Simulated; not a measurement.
**What biaxial strain −1.69 %, plane normal [001], relaxed out of plane does to TiO2**

The reference is TiO₂ (space group C2/m, No. 12; a cell from a computed database, its experimental status unchecked).

```xyz
12
Lattice="6.0796 -1.8651 0.0000 6.0796 1.8651 0.0000 -1.9047 0.0000 6.2490" Properties=species:S:1:pos:R:3 pbc="T T T"
Ti     8.4229     0.0000     4.4765
Ti     1.8317     0.0000     1.7725
Ti    -0.1222     0.0000     4.4274
Ti    10.3767     0.0000     1.8216
O      0.0041     0.0000     2.3114
O     10.2504     0.0000     3.9376
O      6.4174     0.0000     4.4059
O      3.8371     0.0000     1.8431
O      1.6205     0.0000     0.0215
O      8.6340     0.0000     6.2275
O      8.2886     0.0000     2.1758
O      1.9659     0.0000     4.0732
```

Cartesian axes are those of the cell as printed.

Now apply this change: biaxial strain −1.69 %, plane normal [001], relaxed out of plane (Cartesian); in-plane vectors clamped, the third vector and the atoms free.

The values are results of Kohn–Sham DFT with the PBEsol functional, run with PAW and 420 eV plane waves, no SOC, not measurements. Γ-centred 8×8×5 mesh, Fermi–Dirac width 0.05 eV.

```csv
quantity,base,changed,shift
volume per atom,11.81 Å³,11.58 Å³,-0.23 Å³
space group,C2/m (No. 12),C2/m (No. 12),–
shortest interatomic distance,1.764 Å,1.763 Å,-0.001 Å
"pressure (mean of the normal stresses, compression positive)",0.00 GPa,4.22 GPa,+4.22 GPa
band gap,2.81 eV,2.89 eV,+0.08 eV
gap character,"indirect, M₂–D (86 % along) → Γ","indirect, M₂–D (86 % along) → Γ",–
smallest direct gap,3.01 eV,3.14 eV,+0.13 eV
width of the top valence band,0.47 eV,0.48 eV,+0.01 eV
out-of-plane strain,–,+1.49 %,–
ratio −ε⊥/ε∥,–,0.88,–
mean in-plane stress (compression positive),–,+6.3 GPa,–
```

Final structure (turned so that z lies along the plane normal):

```xyz
12
Lattice="3.6671 0.0000 0.0000 1.8335 5.9769 -0.0074 0.0000 -1.8803 6.3444" Properties=species:S:1:pos:R:3 pbc="T T T"
Ti     1.8335     2.3214     4.5809
Ti     3.6671     1.7751     1.7562
Ti     3.6671    -0.1293     4.5104
Ti     1.8335     4.2259     1.8267
O      3.6671     0.0058     2.3741
O      1.8335     4.0907     3.9629
O      1.8335     0.3252     4.4907
O      3.6671     3.7714     1.8463
O      3.6671     1.5536     0.0071
O      1.8335     2.5429     6.3299
O      1.8335     2.1547     2.1891
O      3.6671     1.9418     4.1480
```

No phonon test of stability was made. All final runs are without spin polarisation. This is not the structure that TiO2 has at room temperature and ambient pressure.
